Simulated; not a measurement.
Input:

End structure of the (111) surface of zinc-blende BAs in its 1x1 cell (cut with top plane B, bottom plane As), relaxed from an ideal cut (the real face may reconstruct), with unlike faces, outermost plane spacing 0.69 Å in the ideal cut, from a spin-polarised start:

```yaml
crystal:
  lattice:
    - [3.40082, 0.00000, 0.00000]
    - [-1.70041, 2.94520, 0.00000]
    - [0.00000, 0.00000, 28.00000]
  atoms:
    - { symbol: As, position: [0.00000, 0.00000, 0.29218] }
    - { symbol: B, position: [0.66667, 0.33333, 0.31401] }
    - { symbol: As, position: [0.66667, 0.33333, 0.38929] }
    - { symbol: B, position: [0.33333, 0.66667, 0.41365] }
    - { symbol: As, position: [0.33333, 0.66667, 0.48806] }
    - { symbol: B, position: [0.00000, 0.00000, 0.51280] }
    - { symbol: As, position: [0.00000, 0.00000, 0.58735] }
    - { symbol: B, position: [0.66667, 0.33333, 0.61127] }
    - { symbol: As, position: [0.66667, 0.33333, 0.68817] }
    - { symbol: B, position: [0.33333, 0.66667, 0.70323] }
```

Set-up: 10 atoms, As5B5, 11.8 Å thick at the start; mesh 9x9x1; 0.025 eV smearing; dipole correction on; all atoms relaxed; symmetry of the start imposed; spin-polarised from one start with parallel moments (other orders not tried), ending with about 0.8 μB a cell, a value that depends on the mesh; orders that need a larger cell were not tried, no spin-orbit, no U. The slab shows no gap over 0.04 eV on its mesh.

Problem. Predict the work function of the top face from PBE run with an electronic-structure code.

Solution. 4.39 eV

Problem. Estimate the surface energy (mean of two unlike faces) that PBE returns for this input.

Solution. 1.92 J/m²
